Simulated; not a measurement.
The reference is CsPbF₃ in the cubic perovskite structure (space group Pm-3m, No. 221).

```xyz
5
Lattice="4.8142 0.0000 0.0000 0.0000 4.8142 0.0000 0.0000 0.0000 4.8142" Properties=species:S:1:pos:R:3 pbc="T T T"
Cs     2.4071     2.4071     2.4071
Pb     0.0000     0.0000     0.0000
F      0.0000     2.4071     0.0000
F      2.4071     0.0000     0.0000
F      0.0000     0.0000     2.4071
```

Levels (PAW): PBEsol (420 eV, spin-orbit coupling left out); HSE06 (420 eV, scalar-relativistic without spin-orbit coupling).

The geometry is relaxed with PBEsol.

```
Item               Value
---------------  -------
PBEsol band gap  2.62 eV
```

Problem. What does HSE06 give at this geometry for the band gap?

Solution. The band gap goes up by 1.136 eV to 3.75 eV.

Single points use the geometry relaxed with PBEsol. The hybrid gap comes from the SCF mesh plus the semilocal run's edge points and a few special points and is an upper bound. With Pb present, leaving out spin-orbit coupling can change the band edges. Stability against distortions was not tested. Many cubic perovskites are stable only at high temperature; tilts and polar distortions were not tested.
